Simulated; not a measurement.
Take CdS in the zinc blende structure (space group F-43m, No. 216; a = 5.825 Å) as the base. Axes: x, y, z lie along the cube axes.

All numbers come from PBEsol (plane waves to 420 eV, PAW, no spin-orbit coupling), earlier PAW set.

Strains are applied to the cell and any free atomic positions relax; under biaxial strain the out-of-plane vector relaxes too.

One change was made to it. Results:

| quantity | base | after |
|---|---|---|
| band gap | 1.01 eV | 1.01 eV |
| energy relative to the base (free energy F) | 0 meV/atom | +1.9 meV/atom |
| pressure (mean of the normal stresses, compression positive) | 0.00 GPa | 1.17 GPa |
| gap character | direct at Γ | direct at Γ |

What was done to the base?
A) biaxial strain +4.19 %, plane normal [001], relaxed out of plane
B) biaxial strain −2.75 %, plane normal [110], relaxed out of plane
C) isotropic strain +1.32 %
D) uniaxial strain ε_zz = −1.83 %

D, uniaxial strain ε_zz = −1.83 %. For comparison, the band gap in the other runs: biaxial strain −2.75 %, plane normal [110], relaxed out of plane gives 0.95 eV; isotropic strain +1.32 % gives 0.93 eV; biaxial strain +4.19 %, plane normal [001], relaxed out of plane gives 0.79 eV.

No phonon test of stability was made. k-point labels follow each cell's own Brillouin zone.

The program is a quantum-chemistry and plane-wave code.
